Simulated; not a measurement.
# A computed series for CdS: element substitutions

The parent structure is CdS in the wurtzite structure (space group P6_3mc, No. 186).

```
CdS
1.0
    4.16433     0.00000     0.00000
   -2.08216     3.60641     0.00000
    0.00000     0.00000     6.76883
Cd S
2 2
Direct
  0.66667   0.33333   0.00098
  0.33333   0.66667   0.50098
  0.66667   0.33333   0.62422
  0.33333   0.66667   0.12422
```

Each row replaces one element on all its sites; cell and atoms are relaxed.

Method: r2SCAN (PAW, no SOC), earlier PAW set.

```tsv
variant	volume per atom	space group
base	25.41 Å³	P6_3mc (No. 186)
S → P	24.32 Å³	P6_3mc (No. 186)
S → Pd	24.24 Å³	P6_3/mmc (No. 194)
S → Si	24.94 Å³	P6_3/mmc (No. 194)
Cd → Cu	[?]	P6_3mc (No. 186)
```

Question: Complete the table.

Answer: 
- Cd → Cu, volume per atom: 17.23 Å³

Stability against distortions was not tested. As relaxed here, CdP, CdPd, CdSi and CuS are hypothetical phases, not in the database extracts checked. The final runs are not spin-polarised. CdPd and CdSi left the wurtzite structure on relaxing: each atom now has five unlike neighbours instead of four. CdP kept its space group but changed shape markedly.
